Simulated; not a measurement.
Take GaCuSe$_{2}$ in the chalcopyrite structure (space group I-42d, No. 122; a = 5.608 Å, c = 11.096 Å) as the base.

It is then changed as follows: 1.22 electrons added to each primitive cell of 8 atoms, a density of 7.0×10^21 cm⁻³, with a uniform compensating background at fixed cell with the atoms relaxed, and a 300 K Fermi–Dirac width.

The values are results of r2SCAN/PAW, no spin-orbit coupling, earlier PAW set, not measurements.

Base, band edges from the VBM (valence, conduction): M -0.91, 2.01; G -0.69, 1.68; R -0.69, 1.68; X -0.50, 1.41; Γ 0.00, 0.57; S₀ -0.58, 2.16; S -0.58, 2.16; N -0.55, 2.41; P -0.66, 1.81 eV.

Give the band edges at the high-symmetry points of the new zone, measured from its valence-band maximum.


| point | valence edge (eV) | conduction edge (eV) |
|---|---|---|
| Γ | 0.00 | 0.35 |
| X | -0.58 | 1.13 |
| P | -0.79 | 1.52 |
| N | -0.65 | 2.28 |
| M | -1.05 | 1.72 |
| S | -0.70 | 1.97 |
| S₀ | -0.70 | 1.97 |
| R | -0.79 | 1.43 |
| G | -0.79 | 1.43 |

The valence and conduction bands are 0.35 eV apart, both edges at Γ. This is no gap at the Fermi level, which lies 1.38 eV above the conduction-band minimum: the doped crystal is metallic.

Carriers are added with a uniform compensating background; total energy and stress of such cells depend on the potential's zero and are not compared; many-body gap narrowing is missing at this level. No phonon test of stability was made. The final runs are not spin-polarised.
